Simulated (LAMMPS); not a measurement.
An MD run on a Cu-Ta melt with 75 % of the atoms Ta, 864 atoms, cooled from 3930 K to 300 K at 1e+14 K/s, at zero pressure.

Model: classical MD, pair style eam/alloy, file CuTa.eam.alloy, run in LAMMPS.

```yaml
state_found: glass
density: 15.3 g/cm³ (one sample)
volume_per_atom: 16.4 Å³ (one sample)
enthalpy_per_atom: -6.833 eV (one sample)
first peak of g(r), Cu-Ta: 2.66 Å, height 4.9
coordination number of Cu by Ta: 10.7 (counted to 3.86 Å)
coordination number of Ta by Cu: 3.58 (counted to 3.86 Å)
first peak of g(r), Ta-Ta: 2.81 Å, height 4.1
coordination number of Ta by Ta: 11.0 (counted to 3.94 Å)
first peak of g(r), Cu-Cu: 2.49 Å, height 3.5
coordination number of Cu by Cu: 1.81 (counted to 3.30 Å)
most common Cu-Cu-Ta angle: in the 3° bin centred on 61.5° (mean of all 95°)
most common Ta-Cu-Ta angle: in the 3° bin centred on 61.5° (mean of all 97°)
most common Cu-Ta-Ta angle: in the 3° bin centred on 52.5° (mean of all 94°)
mean_frequency_of_the_velocity_spectrum: 3.7 THz
energy above the random crystal at 0 K: 0.093 eV/atom (hypothetical solid solution, set up as fcc, whose cell relaxed to a bcc shape)
cost: about 5 core-minutes (a rough figure)
```

Potential: file CuTa.eam.alloy of the LAMMPS distribution; its header cites X. W. Zhou, R. A. Johnson,  H. N. G. Wadley, Phys. Rev. B, 69, 144113 (2004).

```csv
r (Å),"g(r), Cu-Ta","g(r), Ta-Ta","g(r), Cu-Cu"
2.140,0.000,0.000,0.000
2.180,0.000,0.000,0.030
2.220,0.000,0.000,0.130
2.260,0.000,0.000,0.377
2.300,0.000,0.000,0.862
2.340,0.015,0.000,1.77
2.380,0.090,0.000,2.41
2.420,0.363,0.000,3.03
2.460,1.16,0.000,3.46
2.500,2.05,0.011,3.43
2.540,3.29,0.129,3.27
2.580,4.19,0.410,2.72
2.620,4.65,1.06,2.13
2.660,4.85,1.94,1.91
2.700,4.73,3.00,1.62
2.740,4.10,3.77,1.40
2.780,3.57,3.93,1.04
2.820,2.89,4.15,0.788
2.860,2.38,3.83,0.653
2.900,1.89,3.43,0.440
2.940,1.54,2.94,0.379
2.980,1.28,2.59,0.385
3.020,1.18,2.27,0.422
3.060,0.966,1.95,0.418
3.100,0.868,1.78,0.326
3.140,0.825,1.66,0.347
3.180,0.802,1.54,0.303
3.220,0.775,1.42,0.282
3.260,0.733,1.43,0.295
3.300,0.710,1.37,0.288
3.340,0.729,1.27,0.319
3.380,0.699,1.14,0.237
3.420,0.672,0.963,0.274
3.460,0.626,0.902,0.422
3.500,0.552,0.757,0.372
3.540,0.480,0.589,0.358
3.580,0.482,0.538,0.417
3.620,0.438,0.409,0.337
3.660,0.391,0.356,0.399
3.700,0.365,0.260,0.458
3.740,0.379,0.202,0.499
3.780,0.328,0.152,0.568
3.820,0.332,0.139,0.674
3.860,0.314,0.106,0.664
3.900,0.355,0.104,0.848
3.940,0.329,0.107,0.798
3.980,0.360,0.103,0.922
4.020,0.414,0.130,1.03
4.060,0.443,0.127,1.10
4.100,0.517,0.169,1.22
4.140,0.589,0.227,1.16
4.180,0.601,0.238,1.34
4.220,0.683,0.308,1.36
4.260,0.835,0.402,1.23
4.300,0.813,0.490,1.40
4.340,0.913,0.606,1.36
4.380,0.980,0.698,1.33
4.420,1.11,0.828,1.25
4.460,1.13,0.917,1.33
4.500,1.18,1.01,1.31
4.540,1.23,1.07,1.29
4.580,1.26,1.20,1.22
4.620,1.26,1.26,1.14
4.660,1.29,1.34,1.25
4.700,1.26,1.33,1.23
4.740,1.37,1.42,1.23
4.780,1.35,1.49,1.25
4.820,1.30,1.49,1.21
4.860,1.32,1.48,1.28
4.900,1.28,1.53,1.20
4.940,1.29,1.54,1.24
4.980,1.25,1.46,1.25
5.020,1.23,1.46,1.25
5.060,1.27,1.47,1.37
5.100,1.29,1.38,1.28
5.140,1.30,1.35,1.21
5.180,1.32,1.34,1.32
5.220,1.30,1.34,1.24
5.260,1.34,1.31,1.24
5.300,1.33,1.26,1.23
5.340,1.35,1.30,1.18
5.380,1.32,1.26,1.09
5.420,1.28,1.30,1.12
5.460,1.25,1.27,1.07
5.500,1.18,1.26,0.996
5.540,1.14,1.20,0.945
5.580,1.06,1.21,0.965
5.620,1.03,1.17,0.852
5.660,0.975,1.14,0.872
5.700,0.918,1.09,0.809
5.740,0.875,1.07,0.856
5.780,0.837,1.02,0.806
5.820,0.811,0.958,0.763
5.860,0.830,0.944,0.828
5.900,0.802,0.901,0.755
5.940,0.755,0.880,0.729
5.980,0.754,0.865,0.749
6.020,0.712,0.841,0.704
6.060,0.692,0.793,0.762
6.100,0.660,0.774,0.701
6.140,0.630,0.758,0.688
6.180,0.634,0.707,0.735
```

```tsv
frequency (THz)	spectral density (1/THz), total	spectral density (1/THz), Cu	spectral density (1/THz), Ta
0.04700	0.0041	0.0005	0.0035
0.2360	0.0083	0.0010	0.0073
0.4245	0.0181	0.0022	0.0159
0.6130	0.0333	0.0041	0.0292
0.8020	0.0522	0.0064	0.0457
0.9900	0.0726	0.0088	0.0638
1.179	0.0942	0.0113	0.0829
1.368	0.1187	0.0141	0.1046
1.556	0.1457	0.0170	0.1287
1.745	0.1720	0.0194	0.1526
1.933	0.1953	0.0212	0.1741
2.122	0.2155	0.0228	0.1927
2.311	0.2317	0.0244	0.2074
2.500	0.2413	0.0251	0.2161
2.688	0.2421	0.0249	0.2172
2.877	0.2348	0.0244	0.2104
3.065	0.2235	0.0244	0.1991
3.254	0.2140	0.0252	0.1888
3.442	0.2084	0.0264	0.1820
3.631	0.2031	0.0275	0.1756
3.820	0.1947	0.0284	0.1663
4.008	0.1852	0.0291	0.1562
4.197	0.1769	0.0296	0.1473
4.386	0.1678	0.0302	0.1376
4.575	0.1569	0.0318	0.1251
4.763	0.1467	0.0349	0.1117
4.952	0.1383	0.0390	0.0993
5.140	0.1283	0.0426	0.0857
5.329	0.1140	0.0450	0.0690
5.518	0.0983	0.0467	0.0516
5.706	0.0861	0.0487	0.0374
5.895	0.0795	0.0515	0.0281
6.083	0.0780	0.0550	0.0230
6.272	0.0783	0.0579	0.0204
6.461	0.0774	0.0587	0.0186
6.649	0.0743	0.0575	0.0168
6.838	0.0699	0.0549	0.0150
7.027	0.0651	0.0515	0.0135
7.215	0.0588	0.0469	0.0119
7.404	0.0503	0.0404	0.0098
7.592	0.0403	0.0327	0.0076
7.781	0.0304	0.0249	0.0056
7.970	0.0221	0.0180	0.0041
8.159	0.0155	0.0126	0.0029
8.347	0.0106	0.0085	0.0020
8.536	0.0070	0.0056	0.0014
8.724	0.0046	0.0036	0.0010
8.913	0.0030	0.0023	0.0008
9.101	0.0023	0.0016	0.0006
9.290	0.0019	0.0014	0.0005
```
